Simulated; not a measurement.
Consider a (111) superlattice of 4 double layers of GaAs and 5 of InAs (both in the zinc blende type), in-plane lattice that of GaAs; the cell holds Ga4As9In5.

Level of theory: PBE (plane waves to 420 eV, PAW). Scalar-relativistic, without spin–orbit coupling; PBE gaps are too small against experiment. Its k-point mesh 9×9×1, Fermi–Dirac width 0.01 eV.

Predict its period and gap.


* **period**: 31.93 Å
* **in-plane lattice vector**: 4.063 Å
* **strain of bulk InAs held on this lattice, in plane and along the normal**: -7.12 %, then +4.47 %
* **PBE gap of the superlattice over the mesh and listed points off it**: under 0.05 eV
